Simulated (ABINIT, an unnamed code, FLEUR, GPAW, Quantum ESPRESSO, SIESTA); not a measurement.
# One structure in several programs: PbF₄ (I4/mmm, 5 atoms in the cell)

Self-consistent single point.

```
CELL_PARAMETERS angstrom
     -2.17509     2.17509     3.98494
      2.17509    -2.17509     3.98494
      2.17509     2.17509    -3.98494
ATOMIC_POSITIONS crystal
  Pb 0.00000 0.00000 0.00000
  F  0.74815 0.74815 0.00000
  F  0.25185 0.25185 0.00000
  F  0.50000 0.00000 0.50000
  F  0.00000 0.50000 0.50000
```

Shared settings, as the unnamed code writes them: kpoints.mp_grid.grid = 2 2 2; scf.occupations.method = fixed. Potentials and cutoffs stand in the table.

| code | model | pressure (GPa) | largest force (eV/Å) | gap on the mesh (eV) | cutoff |
|---|---|---|---|---|---|
| ABINIT | PBEsol, norm-conserving pseudopotentials (PseudoDojo nc-sr-04 PBEsol standard) | -2.96 | 0.580 | 1.662 | 42 Ha |
| FLEUR | PBEsol, all-electron FLAPW (FLEUR), scalar-relativistic valence | – | 0.636 | 1.776 | Kmax 4.8 1/bohr |
| Quantum ESPRESSO | PBEsol, GBRV 1.5 ultrasoft (PBESOL) pseudopotentials | -3.51 | 0.585 | 1.704 | 40 Ry |
| GPAW | PBEsol, GPAW PAW datasets PBEsol (made by gpaw-setup) | – | 0.654 | 1.756 | 950 eV |
| unnamed code | PBEsol, PAW files made with PBE | -3.06 | 0.546 | 1.729 | default |
| SIESTA | GGA PBEsol, numerical atomic orbitals DZP, PseudoDojo PBEsol standard norm-conserving potentials (rewritten from UPF to PSML) | -2.21 | 0.004 | 1.497 | grid 350 Ry |

A dash marks a value that a program does not give, or that is left out as unsure.

Gaps are read on the mesh.

On the unnamed code's run: spin-orbit coupling is off.

The spread over the programs that give each value: pressure within 1.30 GPa; largest force within 0.650 eV/Å; gap on the mesh within 0.279 eV.

SIESTA uses small atom-centred bases, whose incompleteness enters pressures, forces and empty levels differently from a plane-wave cutoff. FLEUR treats all electrons, but the usual bases taken here (sphere radii, linearisation, local orbitals, empty states) were not tested for convergence, so the values are no reference for the others. The unnamed code's pressure is given at a fixed set of plane waves, as the other plane-wave codes print theirs; with its correction for the finite basis it is -2.65 GPa (the shift of 0.42 GPa shows how far the cutoff is from converged). The pressure of GPAW is left out: its cutoff lies under the one at which its stress was checked. In the gap, SIESTA (by 0.220) lies more than 0.12 eV from the median of the plane-wave programs. In the force vectors, SIESTA (by 0.586) lies more than 0.08 eV/Å from the median of the plane-wave programs.

On the base mesh (6 6 6) the same programs gave: the unnamed code pressure -3.22 GPa, gap on the mesh 1.749 eV; Quantum ESPRESSO pressure -3.66 GPa, gap on the mesh 1.724 eV; ABINIT pressure -3.11 GPa, gap on the mesh 1.680 eV; GPAW gap on the mesh 1.776 eV; FLEUR gap on the mesh 1.795 eV; SIESTA pressure -2.50 GPa, gap on the mesh 1.516 eV.

The starting cell comes from a database of computed structures (which also holds hypothetical and non-ambient phases and stackings), without a prior relaxation at this level. Its lattice was rescaled by a random factor within 2.5 % of one.

Left out of this page: CP2K (on another mesh); Elk (not drawn, or without a comparable value).

Keys are those of the unnamed code.
